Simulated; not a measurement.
MnB under a change: biaxial strain −4.68 %, plane normal [001], relaxed out of plane

The reference is MnB (space group Pnma, No. 62; a = 5.361 Å, b = 2.961 Å, c = 4.066 Å; ferromagnetic). Axes: x, y, z lie along a, b, c of the conventional cell.

The change: compressive biaxial strain of 4.68 % in the plane normal to [001], as in epitaxy on a mismatched substrate; the out-of-plane cell vector and the atoms relax.

Computed with Kohn–Sham DFT with the PBEsol functional, run with PAW and 420 eV plane waves, spin-orbit coupling left out. Γ-centred 15×8×11 mesh, Fermi–Dirac width 0.05 eV, for the changed cell.

```json
[
 {"quantity": "volume per atom", "base": "8.07 Å³", "changed": "7.58 Å³", "shift": "-0.49 Å³"},
 {"quantity": "space group", "base": "Pnma (No. 62)", "changed": "Pnma (No. 62)", "shift": "–"},
 {"quantity": "shortest interatomic distance", "base": "1.797 Å", "changed": "1.746 Å", "shift": "-0.051 Å"},
 {"quantity": "pressure (mean of the normal stresses, compression positive)", "base": "0.0 GPa", "changed": "20.0 GPa", "shift": "+20.0 GPa"},
 {"quantity": "band gap", "base": "zero", "changed": "zero", "shift": "–"},
 {"quantity": "magnetic state", "base": "ferromagnetic", "changed": "ferromagnetic", "shift": "–"},
 {"quantity": "largest site moment", "base": "1.68 μB", "changed": "1.44 μB", "shift": "-0.24 μB"},
 {"quantity": "out-of-plane strain (rough)", "base": "–", "changed": "+3.43 %", "shift": "–"}
]
```

The magnetic state is the one reached from the starting moments; the real material's order can differ, and small cells can't hold many antiferromagnetic ones. Without a gap, meshes like the base's 8×15×11 leave anisotropic stresses uncertain by several tenths of a GPa, and small strain energies with them. Stability against distortions was not tested.
